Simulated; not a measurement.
The reference is SrTe in the rock salt structure (space group Fm-3m, No. 225; a = 6.607 Å). Axes: x, y, z lie along the cube axes.

Modification: tensile biaxial strain of 1.62 % in the plane normal to [001], as in epitaxy on a mismatched substrate; the out-of-plane cell vector and the atoms relax.

Levels (PAW): PBEsol (420 eV, without spin-orbit coupling); r2SCAN (500 eV, no spin-orbit coupling).

The geometry is relaxed with PBEsol.

| Property | Value |
|---|---|
| PBEsol band gap | 1.62 eV |
| PBEsol electron mass | 1.3 mₑ along k, 0.26 mₑ across (at M) |
| PBEsol gap character | indirect, Γ → M |

Problem. How does going to r2SCAN change the band gap, electron mass, gap character and hole mass?

Solution. The band gap grows by 0.483 eV to 2.11 eV; the electron mass becomes 1.2 mₑ along k, 0.26 mₑ across (at M) (PBEsol: 1.3 mₑ along k, 0.26 mₑ across (at M)); the gap character is still indirect, Γ → M; the hole mass comes out as 0.17 mₑ out of plane, 0.94 mₑ in plane (at Γ).

Single points use the geometry relaxed with PBEsol. Spin-orbit coupling, missing from the scalar runs, can matter with Te. Masses are band curvatures over ±0.01 Å⁻¹ around the edge. Along k means along the line from Γ to the band edge. Stability against distortions was not tested. Labels are those of the standard path for the cell's own space group.
